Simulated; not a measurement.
## A self-consistent single point of a (110) slab of Cr (cut from a parent of space group no. 229; 8 atoms in the cell) with the unnamed code

Level of theory: revPBE, default PAW files made with PBE (plane waves; the unnamed code).

The input file:

Unnamed-code input:
```yaml
crystal:
  lattice:
    - [2.836800, 0.000000, 0.000000]
    - [0.000000, 4.011841, 0.000000]
    - [0.000000, 0.000000, 16.109400]
  atoms:
    - { symbol: Cr, position: [0.000000, 0.750000, 0.310378], spin: 3.0 }
    - { symbol: Cr, position: [0.500000, 0.250000, 0.310378], spin: 3.0 }
    - { symbol: Cr, position: [0.000000, 0.250000, 0.436795], spin: 3.0 }
    - { symbol: Cr, position: [0.500000, 0.750000, 0.436795], spin: 3.0 }
    - { symbol: Cr, position: [0.000000, 0.750000, 0.563205], spin: 3.0 }
    - { symbol: Cr, position: [0.500000, 0.250000, 0.563205], spin: 3.0 }
    - { symbol: Cr, position: [0.000000, 0.250000, 0.689622], spin: 3.0 }
    - { symbol: Cr, position: [0.500000, 0.750000, 0.689622], spin: 3.0 }
basis:
  ecutwfc: 420.0
kpoints:
  mp_grid: { grid: [7, 5, 1] }
hamiltonian:
  xc: revpbe
  pseudopotentials: { kind: paw }
magnetization:
  spin_polarized: true
scf:
  occupations: { method: cold, width: 0.1 }
output:
  forces: true
  eigenvalues: true
  stress: true
```

The program printed (abridged):

```
WARN dft: RAYON_NUM_THREADS=1 ignored (pool sized by the plan → 1); use --threads N
Pseudopotentials: kind: paw
Pseudopotential: Cr, paw, valence charge 14
Crystal: 8 atoms, lattice volume = 183.338 Å³
Basis set: ecut = 420 eV, 3621 PW (Γ), exchange–correlation on 40×54×216 points (8 copies of the dense FFT grid, shifted against one another)
Bands: 82, of which v1, the nominal top of the filled ones, is band 56 counted from 1 (55 counted from 0)
Symmetry: 16 space group operations
Space group: Cmme (ITA 67), of the structure as read, at distance tolerance 5.7e-5 Å
Magnetic group: BNS 67.501 (UNI 599), of the structure as read, at distance tolerance 5.7e-5 Å
k-points: 12 of 35
PAW frozen core: Cr, regenerated for the run's functional, and the local potential with it
Initial density: superposition of atomic densities (neutral atoms: chi_scale 0, normalization atom)
Starting moments: Σ|m| = 24 μB on 8 of 8 sites
Initial wavefunctions: pseudopotential atomic-orbital guess
Eigensolver: davidson
Functional: x = revpbe(κ = 1.245, μ = 0.2195149727645171), c = pbe(β = 0.06672455060314922)
SCF iter   1: F=—  HF=-27065.210118 eV  |F-HF|=—  |Δ(HF+E_count)|=         —  Δρ=2.17e-1 (↑2.17e-1 ↓1.01e-1)  dr2=4.64e1  dr2_m=3.84e1  M=3.616 μB ∫|m|=3.619 μB  β_m=0.30  ethr=3.10e-3  ⟨swp⟩=7.8  Hψ=8394  notcnv=0  defer=1
Mixer restart at iter 1: flushing history
all-band conjugate gradients solve this SCF's bands
preconditioner: auto → LDOS
spin=Collinear: LDOS preconditioning applied to the charge; magnetization (m = ρ↑ − ρ↓) channel mixes plain (no charge-response kernel on spin).
SCF iter   2: F=—  HF=-27046.831709 eV  |F-HF|=—  |Δ(HF+E_count)|=    1.84e1  Δρ=1.23e-1 (↑1.23e-1 ↓9.57e-2)  dr2=4.83e0  dr2_m=1.94e1  M=3.184 μB ∫|m|=3.191 μB  β_m=0.48  ethr=3.10e-3  ⟨swp⟩=3.1  Hψ=4605  notcnv=0  defer=271
SCF iter   3: F=—  HF=-27043.468459 eV  |F-HF|=—  |Δ(HF+E_count)|=    3.36e0  Δρ=4.96e-2 (↑4.96e-2 ↓3.64e-2)  dr2=6.28e-1  dr2_m=3.01e0  M=1.757 μB ∫|m|=1.804 μB  β_m=0.57  ethr=3.10e-3  ⟨swp⟩=2.2  Hψ=3060  notcnv=0  defer=255
   [... lines left out ...]
SCF iter  19: F=—  HF=-27043.037295 eV  |F-HF|=—  |Δ(HF+E_count)|=   1.45e-9  S|Δr|=    0.00e0  Δρ=1.18e-6 (↑9.84e-7 ↓1.18e-6)  dr2=6.33e-10  dr2_m=1.90e-9  M=0.000 μB ∫|m|=0.000 μB  β_m=0.89  ethr=9.58e-12  ⟨swp⟩=4.2  Hψ=4332  notcnv=0
SCF iter  20: F=—  HF=-27043.037295 eV  |F-HF|=—  |Δ(HF+E_count)|=   1.16e-9  S|Δr|=    0.00e0  Δρ=1.14e-6 (↑1.14e-6 ↓5.31e-7)  dr2=1.08e-9  dr2_m=1.13e-9  M=0.000 μB ∫|m|=0.000 μB  β_m=0.95  ethr=1.00e-12  ⟨swp⟩=3.4  Hψ=3852  notcnv=0
SCF iter  21: F=—  HF=-27043.037295 eV  |F-HF|=—  |Δ(HF+E_count)|=   1.27e-9  S|Δr|=    0.00e0  Δρ=8.30e-7 (↑4.11e-7 ↓8.30e-7)  dr2=1.10e-9  dr2_m=4.48e-10  M=0.000 μB ∫|m|=0.000 μB  β_m=0.97  ethr=1.00e-12  ⟨swp⟩=3.5  Hψ=3865  notcnv=0
SCF iter  22: F=-27043.037295 eV  HF=-27043.037295 eV  |F-HF|=2.21e-9  |Δ(HF+E_count)|=   1.03e-9  S|Δr|=    0.00e0  Δρ=6.66e-7 (↑5.13e-7 ↓6.66e-7)  dr2=2.31e-9  dr2_m=2.35e-11  M=0.000 μB ∫|m|=0.000 μB  ethr=1.00e-12  ⟨swp⟩=3.7  Hψ=3948  notcnv=0
SCF 1 converged in 22 iterations: F = -27043.037295 eV  dr2 = 2.31e-9
Crystal: 8 atoms, lattice volume = 183.338 Å³
Initial density: read from a saved state, or passed on in memory by an earlier SCF of this step, an earlier step, the calling program or the single point that …
Starting moments: Σ|m| = 24 μB on 8 of 8 sites; this step starts from the density that it was given
Initial wavefunctions: those read from a saved state, or passed on in memory by an earlier step or the calling program
iter 1 solved again at ethr=1.97e-5 eV; its pass at ethr=3.10e-3 eV (dr2=2.21e-2 eV) is discarded
SCF iter   1: F=—  HF=-27043.191448 eV  |F-HF|=—  |Δ(HF+E_count)|=         —  Δρ=8.81e-4 (↑8.81e-4 ↓8.81e-4)  dr2=2.21e-2  dr2_m=2.80e-11  M=0.000 μB ∫|m|=0.000 μB  β_m=0.30  ethr=1.97e-5  ⟨swp⟩=1.0  Hψ=6064  notcnv=0
preconditioner: auto → LDOS
spin=Collinear: LDOS preconditioning applied to the charge; magnetization (m = ρ↑ − ρ↓) channel mixes plain (no charge-response kernel on spin).
SCF iter   2: F=—  HF=-27043.190701 eV  |F-HF|=—  |Δ(HF+E_count)|=   7.48e-4  Δρ=5.59e-4 (↑5.59e-4 ↓5.59e-4)  dr2=9.33e-3  dr2_m=2.29e-11  M=0.000 μB ∫|m|=0.000 μB  β_m=0.51  ethr=1.97e-5  ⟨swp⟩=1.8  Hψ=1990  notcnv=0
SCF iter   3: F=—  HF=-27043.190299 eV  |F-HF|=—  |Δ(HF+E_count)|=   4.02e-4  Δρ=1.20e-4 (↑1.20e-4 ↓1.20e-4)  dr2=1.96e-4  dr2_m=1.01e-11  M=0.000 μB ∫|m|=0.000 μB  β_m=0.51  ethr=8.33e-6  ⟨swp⟩=1.6  Hψ=1982  notcnv=0
SCF iter   4: F=-27043.190259 eV  HF=-27043.190275 eV  |F-HF|=1.58e-5  |Δ(HF+E_count)|=   2.44e-5  Δρ=4.15e-5 (↑4.14e-5 ↓4.15e-5)  dr2=3.77e-5  dr2_m=4.54e-11  M=0.000 μB ∫|m|=0.000 μB  ethr=8.93e-8  ⟨swp⟩=1.0  Hψ=4185  notcnv=0
SCF 2 converged in 4 iterations: F = -27043.190259 eV  dr2 = 3.77e-5
the run takes no state from an SCF along what the orbitals of the run's state read of its open shells (or to have them read …
   [... lines left out ...]
Crystal: 8 atoms, lattice volume = 183.338 Å³
preconditioner: auto → LDOS
spin=Collinear: LDOS preconditioning applied to the charge; magnetization (m = ρ↑ − ρ↓) channel mixes plain (no charge-response kernel on spin).
Crystal: 8 atoms, lattice volume = 183.338 Å³
preconditioner: auto → Resta (q_TF=auto, 2.513 Å⁻¹)
spin=Collinear: Resta preconditioning applied to the charge; magnetization (m = ρ↑ − ρ↓) channel mixes plain (no charge-response kernel on spin).
Crystal: 8 atoms, lattice volume = 183.338 Å³
preconditioner: auto → LDOS
spin=Collinear: LDOS preconditioning applied to the charge; magnetization (m = ρ↑ − ρ↓) channel mixes plain (no charge-response kernel on spin).
WARN: the starting moments were not kept: 4 of 8 ended reversed and 4 kept their direction, counting a site from 0.1 of the cell's largest site moment …
   [... lines left out ...]
  max |Σ_I F_I| component: 4.86e-17 eV/Å
--- Stress (GPa, compression-positive) ---
        3.085086       0.000000       0.000000
        0.000000       1.559696       0.000000
        0.000000       0.000000       0.421245
  P = ⅓ Tr σ = 1.6887 GPa (16.887 kbar)
  The stress holds the Pulay correction. Without it, at fixed plane waves, as pw.x and ABINIT print it: P = 1.6337 GPa
--- Band table (eV; the first three rows and the last of 24) ---
  k-point 0 ↑: bands = ["-64.6494", "-64.6413", "-64.6215", "-64.6025", "-63.3601", "-63.3565", "-62.7474", "-62.7474", "-36.1363", "-36.1315", "-36.0951", "-36.0488", "-35.9697", "-35.9683", "-35.9461", "-35.8984", "-35.8951", "-35.8467", [...]
  k-point 1 ↑: bands = ["-64.6445", "-64.6388", "-64.6204", "-64.6041", "-63.3622", "-63.3593", "-62.7492", "-62.7491", "-36.1255", "-36.1116", "-36.0639", "-36.0350", "-35.9636", "-35.9461", "-35.9261", "-35.8918", "-35.8824", "-35.8413", [...]
  k-point 2 ↑: bands = ["-64.6355", "-64.6343", "-64.6168", "-64.6096", "-63.3654", "-63.3643", "-62.7520", "-62.7520", "-36.1056", "-36.1012", "-36.0164", "-35.9953", "-35.9538", "-35.9077", "-35.8887", "-35.8688", "-35.8552", "-35.8377", [...]
  k-point 11 ↓: bands = ["-64.6166", "-64.6165", "-64.5971", "-64.5922", "-63.3535", "-63.3486", "-62.7362", "-62.7362", "-36.1357", "-36.1272", "-36.0975", "-36.0953", "-36.0258", "-36.0138", "-36.0119", "-35.9946", "-35.9639", "-35.9363", [...]
```

The run converged, with 49 iterations in all over 5 SCF loops.

The starting cell was generated: these elements placed on a structure prototype, without a prior relaxation; it need not be a known phase or ordering of this composition. The slab is cut from that crystal, and its faces are unrelaxed. Its lattice was rescaled in the plane by a random factor within 2.5 % of one. The program's own search went on from the first solution to a lower state. The program warned that a starting moment was not kept.

These are the values that this program gave, and no reference: magnetic slabs can end in a higher state.

Cost on one core of a shared machine: roughly 5 min.
